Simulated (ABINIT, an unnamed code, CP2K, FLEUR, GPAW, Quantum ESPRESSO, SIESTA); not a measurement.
## CsI (Pm-3m, 2 atoms in the cell) computed with different codes at matched settings

Self-consistent single point.

```
CsI
1.0
    4.57000     0.00000     0.00000
    0.00000     4.57000     0.00000
    0.00000     0.00000     4.57000
Cs I
1 1
Direct
  0.00000   0.00000   0.00000
  0.50000   0.50000   0.50000
```

Shared settings, as the unnamed code writes them: kpoints.mp_grid.grid = 4 4 4; scf.occupations.method = fermi_dirac; scf.occupations.width = 0.01 eV. Potentials and cutoffs stand in the table.

| code | model | pressure (GPa) | gap on the mesh (eV) | cutoff |
|---|---|---|---|---|
| SIESTA | GGA PBEsol, numerical atomic orbitals DZP, PseudoDojo PBEsol standard norm-conserving potentials (rewritten from UPF to PSML) | 0.03 | 3.522 | grid 300 Ry |
| FLEUR | PBEsol, all-electron FLAPW (FLEUR), scalar-relativistic valence | – | 3.736 | Kmax 3.8 1/bohr |
| Quantum ESPRESSO | PBEsol, SSSP 1.1.2 efficiency (PBE) pseudopotentials | -0.49 | 3.709 | 40 Ry |
| GPAW | PBEsol, GPAW PAW datasets PBEsol (made by gpaw-setup) | -0.42 | 3.710 | 550 eV |
| CP2K | PBEsol, GPW, DZVP-MOLOPT-SR-GTH basis, GTH-PBE potentials (GTH_POTENTIALS) | -0.20 | 3.637 | grid 500 Ry |
| unnamed code | PBEsol, default PAW files made with PBE | -0.47 | 3.707 | 420 eV |
| ABINIT | PBEsol, norm-conserving pseudopotentials (PseudoDojo nc-sr-04 PBEsol standard) | -0.48 | 3.703 | 35 Ha |

A dash marks a value that a program does not give, or that is left out as unsure.

Gaps are read on the mesh.

On the unnamed code's run: spin-orbit coupling is off.

The spread over the programs that give each value: pressure within 0.52 GPa; gap on the mesh within 0.214 eV.

SIESTA and CP2K use small atom-centred bases, whose incompleteness enters pressures, forces and empty levels differently from a plane-wave cutoff. FLEUR treats all electrons, but the usual bases taken here (sphere radii, linearisation, local orbitals, empty states) were not tested for convergence, so the values are no reference for the others. The unnamed code's pressure is given at a fixed set of plane waves, as the other plane-wave codes print theirs. In the gap, SIESTA (by 0.185) lies more than 0.12 eV from the median of the plane-wave programs.

The starting cell has typed, rounded lattice constants, without a prior relaxation at this level.

Keys are those of the unnamed code.
